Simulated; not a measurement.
Reference: ZrO2 (P4_2/nmc), PBEsol, rigid bands (plane waves, PAW, scalar-relativistic); axes and stresses refer to this cell.

```xyz
6
Lattice="3.5845 0.0000 0.0000 0.0000 3.5845 0.0000 0.0000 0.0000 5.1772" Properties=species:S:1:pos:R:3 pbc="T T T"
Zr     0.0000     0.0000     0.0000
Zr     1.7922     1.7922     2.5886
O      0.0000     1.7922     1.5456
O      0.0000     1.7922     4.1342
O      1.7922     0.0000     1.0430
O      1.7922     0.0000     3.6316
```

The hole mass along z is 0.84 mₑ, the Seebeck coefficient, p-type 1e19 cm⁻³ is 595 μV/K and the electron mass along x is 0.62 mₑ.

### Question
Change: spin-orbit coupling switched on. What happens to hole mass along z, Seebeck coefficient, p-type 1e19 cm⁻³, electron mass along x?

### Answer
hole mass along z moves little, to 0.85 mₑ; Seebeck coefficient, p-type 1e19 cm⁻³ moves little, to 592 μV/K; electron mass along x moves little, to 0.62 mₑ.

Masses are for dilute carriers at 300 K, harmonic means over directions unless an axis is named. Seebeck coefficients are for the stated density at 300 K, with one relaxation time for all states and whether or not that doping can be reached. Spin-orbit coupling is left out unless a row names it. 

ZrO2 (P4_2/nmc) is not the form stable at room temperature and pressure; it is a metastable, high-pressure, high- or low-temperature or hypothetical form.
